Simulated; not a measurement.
**Variants of one calculation on a (110) slab of Zn (cut from a parent of space group no. 194; 16 atoms in the cell)**

```
CELL_PARAMETERS angstrom
      4.88045     0.00000     0.00000
      0.00000     9.06606     0.00000
      0.00000     0.00000    14.18470
ATOMIC_POSITIONS crystal
  Zn 0.93333 0.00000 0.35249
  Zn 0.93333 0.50000 0.35249
  Zn 0.26667 0.75000 0.35249
  Zn 0.60000 0.25000 0.35249
  Zn 0.43333 0.00000 0.45083
  Zn 0.43333 0.50000 0.45083
  Zn 0.76667 0.75000 0.45083
  Zn 0.10000 0.25000 0.45083
  Zn 0.93333 0.00000 0.54917
  Zn 0.93333 0.50000 0.54917
  Zn 0.26667 0.75000 0.54917
  Zn 0.60000 0.25000 0.54917
  Zn 0.43333 0.00000 0.64751
  Zn 0.43333 0.50000 0.64751
  Zn 0.76667 0.75000 0.64751
  Zn 0.10000 0.25000 0.64751
```

Base run A: PBE, PAW files, self-consistent single point.

Its settings: basis.ecutwfc = 30.9 Ry; kpoints.mp_grid.grid = 7 4 1; hamiltonian.xc = pbe; hamiltonian.pseudopotentials = {kind: paw} (the program's default PAW files); scf.occupations.method = cold; scf.occupations.width = 0.0037 Ry; efield.axis = 3; efield.dipole_correction = true.

The starting cell was generated: these elements placed on a structure prototype, without a prior relaxation; it need not be a known phase or ordering of this composition. The slab is cut from that crystal, and its faces are unrelaxed. Its lattice was rescaled in the plane by a random factor within 2.5 % of one.

ΔF is the free energy per atom less that of run A. 

Run A gave: largest force (eV/Å) 0.477; k-points 12.

Runs:
- B: scf.convergence.dr2_threshold: default (1e-07 eV) → 0.1 eV
- C: scf.occupations.width: 0.0037 Ry → 0.0147 Ry
- D: scf.occupations.width: 0.0037 Ry → 0.0073 Ry
- E: kpoints.mp_grid.grid: 7 4 1 → 6 3 1
- F: scf.mixing.algorithm: default (the program chose MSR1) → anderson; scf.mixing.beta: default → 0.02
- G: scf.mixing.algorithm: default (the program chose MSR1) → msr1
- H: scf.mixing.preconditioner: default (the program chose LDOS) → resta; scf.mixing.eps_inf: default → 10

Q: What does run C change against A?

A: The free energy is nearly the same (within 1 meV/atom) and the largest force goes from 0.477 to 0.489 eV/Å.

Q: What does run E change against A?

A: The free energy falls by 7.6 meV/atom and the largest force goes from 0.477 to 0.457 eV/Å.

```csv
run,ΔF (meV/atom),largest force (eV/Å),k-points
A,0.00,0.477,12
B,0.23,0.478,12
C,-0.92,0.489,12
D,-0.11,0.482,12
E,-7.6,0.457,8
F,0.00,0.477,12
G,0.00,0.477,12
H,0.00,0.477,12
```

Keys are those of the program.
